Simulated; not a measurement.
We consider antifluorite Rb2S, described by HSE06 (plane waves, PAW).

Numerical settings: plane-wave cutoff 460 eV, 6×6×6 k mesh, Fermi–Dirac smearing 0.01 eV, scalar-relativistic PAW data made under PBE.

Cell (relaxed with PBEsol):

```
Rb2S
1.0
    0.00000     3.83684     3.83684
    3.83684     0.00000     3.83684
    3.83684     3.83684     0.00000
Rb S
2 1
Cartesian
  5.75525   5.75525   5.75525
  1.91842   1.91842   1.91842
  0.00000   0.00000   0.00000
```

**Question.** Predict the band gap and smallest direct gap on the k points sampled.

**Answer.** 
band gap: 3.01 eV (on the SCF k mesh)
smallest direct gap on the k points sampled: 3.44 eV

Note: cell and atoms aren't relaxed at this level (pressure 0.8 GPa).

Spin–orbit coupling is not included.

Computed values are for the static lattice.

The result took around 70 core-seconds (rough).

The program is an electronic-structure code.
